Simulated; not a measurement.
The parent structure is TaN in the rock salt structure (space group Fm-3m, No. 225; a = 4.417 Å). Axes: x, y, z lie along the cube axes.

The values are results of PBE, spin-orbit coupling left out, not measurements.

Base values:

```
Property                         Value
-----------------------------  -------
Pressure                       0.0 GPa
Shortest interatomic distance  2.209 Å
```

Modification: biaxial strain +1.21 %, plane normal [110], relaxed out of plane (Cartesian); in-plane vectors clamped, the third vector and the atoms free.

**Question.** How does this affect the energy relative to the base?

**Answer.** The energy increases by 4.6 meV/atom.

**Question.** What does the calculation give for the pressure after the change?

**Answer.** The pressure (mean of the normal stresses, compression positive) goes from zero to -3.5 GPa.

**Question.** What happens to the shortest interatomic distance?

**Answer.** The shortest interatomic distance stays essentially unchanged (2.209 Å against 2.208 Å).

A biaxial case was relaxed in a doubled cell and then solved in the primitive one. Without a gap, meshes like the base's 18×18×18 leave anisotropic stresses uncertain by several tenths of a GPa, and small strain energies with them. Whether these cells are dynamically stable was not tested. All final runs are without spin polarisation. This is not the structure that TaN has at room temperature and ambient pressure.
